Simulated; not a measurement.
Abridged output:

```
Relaxation: its limit of steps is 50 (relax.max_steps)
Pseudopotential: K, paw, valence charge 9
Pseudopotential: Ta, paw, valence charge 13
Pseudopotential: O, paw, valence charge 6
Crystal: 5 atoms, lattice volume = 63.527 Å³
Basis set: ecut = 500 eV, 1575 PW (Γ), exchange–correlation on 120×120×120 points (64 copies of the dense FFT grid, shifted against one another)
Bands: 25, of which v1, the nominal top of the filled ones, is band 20 counted from 1 (19 counted from 0)
Symmetry: 16 space group operations
k-points: 75 of 512
Functional: x = r2scan, c = r2scan; τ floored in thin density (d = 2e-4 eV/Å³)
SCF iter   1: F=—  HF=-13199.318609 eV  |F-HF|=—  |Δ(HF+E_count)|=         —  Δρ=1.01e-2  dr2=7.49e-2  dr2_τ=2.47e-1  ethr=1.77e-3  ⟨swp⟩=6.3  Hψ=9417  notcnv=0
SCF iter   2: F=—  HF=-13199.386577 eV  |F-HF|=—  |Δ(HF+E_count)|=   6.80e-2  Δρ=5.15e-3  dr2=6.98e-3  dr2_τ=3.60e-3  ethr=1.87e-4  ⟨swp⟩=2.0  Hψ=3897  notcnv=0  defer=74
SCF 1 converged in 7 iterations: F = -13199.386749 eV  dr2 = 3.12e-8
relax step   1: F+E_penalty+E_count = -13199.38674865 eV  Δ(F+E_penalty+E_count) = +0.000e0 eV  max|allowed force component| = 5.759e-30 eV/Å  Δτ_max = 0.0000 Å  P = +0.007 GPa  Ω = 63.527 Å³  (7 SCF iters, dr2 threshold 1.00e-7 eV, accepted)
[... steps on the carried basis left out ...]
relax step   5: F+E_penalty+E_count = -13199.35359462 eV  Δ(F+E_penalty+E_count) = -3.615e-4 eV  max|allowed force component| = 2.840e-30 eV/Å  Δτ_max = 0.0000 Å  P = -2.668 GPa  Ω = 64.433 Å³  stress off target by 2.17e-3 GPa  SCF on the basis re-selected at this cell (its energy is not comparable with the rows above)  (8 SCF iters)
SCF converged after 8 iterations
Free energy (F): -13199.353595 eV
Internal energy: -13199.353595 eV  (E = F + TS)
E sigma→0 (E₀):  -13199.353595 eV
Fermi energy:    9.506836 eV
--- Forces (eV/Å), atoms counted from 1 ---
  atom   1  K     -0.00000000    -0.00000000     0.00000000
  atom   2  Ta     0.00000000     0.00000000     0.00000000
  atom   3  O      0.00000000     0.00000000     0.00000000
  atom   4  O      0.00000000     0.00000000     0.00000000
  atom   5  O      0.00000000    -0.00000000     0.00000000
--- Stress (GPa, compression-positive) ---
       -7.998215       0.000000       0.000000
        0.000000      -0.002168       0.000000
        0.000000       0.000000      -0.002168
  P = ⅓ Tr σ = -2.6675 GPa (-26.675 kbar)
--- Relaxed structure (4 steps of the walk, 4 accepted, 1 SCFs on fresh bases) ---
  cell:  # Å, volume = 64.4334 Å³
    - [4.07110551630947, -5.3926038442842604e-33, 0.0]
    - [-5.3926038442842604e-33, 3.978317963225021, -4.81482486096809e-35]
    - [0.0, -4.81482486096809e-35, 3.978317963225021]
  atoms:
    - { symbol: K, position: [5.18497001609298e-37, 1.8854436422156286e-38, 0.0] }
    - { symbol: Ta, position: [0.5, 0.49999999999999994, 0.49999999999999994] }
    - { symbol: O, position: [-3.2995263738776962e-37, 0.49999999999999994, 0.49999999999999994] }
    - { symbol: O, position: [0.5, 0.49999999999999994, 1.3363823550460978e-51] }
    - { symbol: O, position: [0.5, -7.541774568842279e-38, 0.49999999999999994] }
```

Q: What was computed, and what are the main results?

A: KTaO3, 5 atoms in the cell, with r2SCAN, spin-orbit coupling left out, from a series relaxed to a target (uniaxial stress, 8 GPa tension along x). The last SCF converged to F = -13199.353595 eV, or -2639.8707 eV per atom. The total energy compares only with runs of the same code, potentials and settings.

With Ta present, leaving out spin-orbit coupling can change the band edges. Load acts through the strain it causes; cell and atoms are relaxed under it. Beyond what the load breaks, stability against distortions was not tested. The cell was made from KTaO3 in the cubic perovskite structure (space group Pm-3m, No. 221) by this change: uniaxial stress, 8 GPa tension along x.

Keys are those of the program.
